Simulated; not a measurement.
Levels about the gap of amorphous Si20Al4O46 (70 atoms in a cell of 1062 Å³, 2.20 g/cm³; zone centre alone, so wide bands show as single levels with stretches between that a denser mesh fills), at the geometry that PBE relaxed, where it gives 0.0 GPa on a denser mesh. The participation number counts the atoms over which a state spreads; weights are charges in smoothed Voronoi cells. The levels come from a single point, so bond lengths are those of that geometry. Method of the levels: PBE, scalar-relativistic without spin-orbit coupling. Sampling: the zone centre alone; Fermi-Dirac width 0.02 eV; no spin polarisation. At PBE the listed filled levels lie almost wholly on O and each spread over fewer atoms than the lowest empty level does.

A CHGNet melt-quench gave the starting glass, which DFT then relaxed. O atoms were pushed apart under 1.9 Å during the dynamics, to hinder bonds among them. The hot cell was widened where its pressure passed 15 GPa and brought back towards the set density. It is the lowest in DFT energy of 2 quenches. It is a model cell: composition and starting density were chosen by hand, and all elements were melted together. No dispersion term was used. Its density started from a set value of 2.38 and ended at 2.20 g/cm³. Cooling (nominally 390 K/ps over its main leg) ran many orders faster than in experiment, which tends to leave more defects and strain. Values belong to this one cell and scatter from quench to quench. Volume and shape were free in the relaxation.

```
E - E(highest filled), eV  filling  participation number        largest on  weight O  weight Al  weight Si
-------------------------  -------  --------------------  ----------------  --------  ---------  ---------
-0.41                       filled                  12.7   O, 2 neighbours      0.95       0.01       0.04
-0.37                       filled                   9.9   O, 2 neighbours      0.96       0.01       0.03
-0.30                       filled                  11.7   O, 2 neighbours      0.95       0.01       0.03
-0.23                       filled                  12.2   O, 2 neighbours      0.95       0.02       0.03
-0.16                       filled                   4.6   O, 2 neighbours      0.95       0.03       0.02
-0.04                       filled                   8.6   O, 2 neighbours      0.96       0.01       0.03
0.00                        filled                   7.7   O, 2 neighbours      0.96       0.01       0.03
4.54                         empty                  29.7  Al, 3 neighbours      0.66       0.17       0.17
5.82                         empty                  16.1  Al, 3 neighbours      0.59       0.27       0.14
6.22                         empty                   9.1  Al, 3 neighbours      0.58       0.30       0.12
6.46                         empty                  31.3  Si, 4 neighbours      0.62       0.11       0.27
6.68                         empty                  42.0  Al, 4 neighbours      0.66       0.10       0.24
6.77                         empty                  36.8  Al, 4 neighbours      0.72       0.09       0.19
```

Most localised among these is the filled level at -0.16 eV, on a O atom, which has 2 neighbours (Si 1.64 Å, Al 1.73 Å).
